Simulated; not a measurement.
Base system: GaN in the zinc blende structure (space group F-43m, No. 216; a = 4.549 Å).

The other end (x = 1) is AlN in the zinc blende structure (space group F-43m, No. 216): 10.67 Å³/atom, gap 3.31 eV; this end may not be an ambient phase.

Level of theory: PBE (plane waves to 420 eV, PAW, no SOC).

Base values:

```
Quantity                Value
-------------  --------------
Electron mass  0.14 mₑ (at Γ)
```

It is then changed as follows: Al replaces 75.0 % of the Ga, ordered in a cell of 8 atoms (starting symmetry I-42m) and fully relaxed.

Starting cell:

```
CELL_PARAMETERS angstrom
      0.00000    -4.44043     0.00000
      0.00000     0.00000    -4.44043
      4.44043     2.22022     2.22022
ATOMIC_POSITIONS crystal
  N  0.62500 0.62500 0.75000
  N  0.12500 0.12500 0.75000
  N  0.37500 0.87500 0.25000
  N  0.87500 0.37500 0.25000
  Al 0.00000 0.00000 0.00000
  Al 0.50000 0.50000 0.00000
  Ga 0.75000 0.25000 0.50000
  Al 0.25000 0.75000 0.50000
```

Task: How does this affect the mean first-shell distances, electron mass and deviation of the volume from the linear?

Result: The mean first-shell distances is Ga–N 1.973 Å (end compound 1.970 Å), Al–N 1.906 Å (end compound 1.907 Å); the electron mass goes from 0.14 mₑ (at Γ) to 0.39 mₑ along c, 0.26 mₑ across (at Γ); the deviation of the volume from the linear (Vegard-type) interpolation comes out as -0.1 %.

Each cell is one ordered arrangement of few atoms, which overstates ordering effects compared with a random alloy. Masses are band curvatures over ±0.01 Å⁻¹ around the edge. In the 8-atom cell, the X point of zinc blende along c folds onto Γ, so the band edge there can have X character, and its masses needn't be those of the Γ valley of GaN. Stability against distortions was not tested. This is not the structure that GaN has at room temperature and ambient pressure. This is not the structure that AlN has at room temperature and ambient pressure.

The program is a first-principles code.
